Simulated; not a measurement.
**A direct hop of interstitial Be in silicon, charge state +2**

Defect migration in silicon: interstitial Be, charge state +2. All values below come from PBE, PAW (plane waves to 420 eV).

Settings: 64 host sites, the relaxed PBE lattice, a 2×2×2 k-point mesh shifted by half a step, smearing 0.01 eV, spin-restricted, no image-charge correction. No zero-point or tunnelling terms. The charge state is imposed; whether it is stable for some Fermi level was not computed. Sites that were not tried may lie lower.

Barriers: single points on a 3×3×3 k-point mesh shifted by half a step at the bands' geometries.

```
Route                        Start site over the lowest site run (eV)  Hop (Å)  Forward barrier (eV)  Backward barrier (eV)                     Neighbours at the start      Neighbours at the saddle                        Saddle order  Forward, on the band's own sampling (eV)
---------------------------  ----------------------------------------  -------  --------------------  ---------------------  ------------------------------------------  ----------------------------  ----------------------------------  ----------------------------------------
one Be atom jumps by itself                                      0.00     2.36                  0.07                   0.07  4 Si at 2.42, 3 Si at 2.74, 3 Si at 2.75 Å  4 Si at 2.33, 2 Si at 2.34 Å  not checked, on a symmetry element                                      0.06
```

Paths come from CI-NEB runs.  A band can be held on a symmetry element, so unchecked saddle points there may be too high.

The whole set of runs took very roughly 0.6 core-hours.
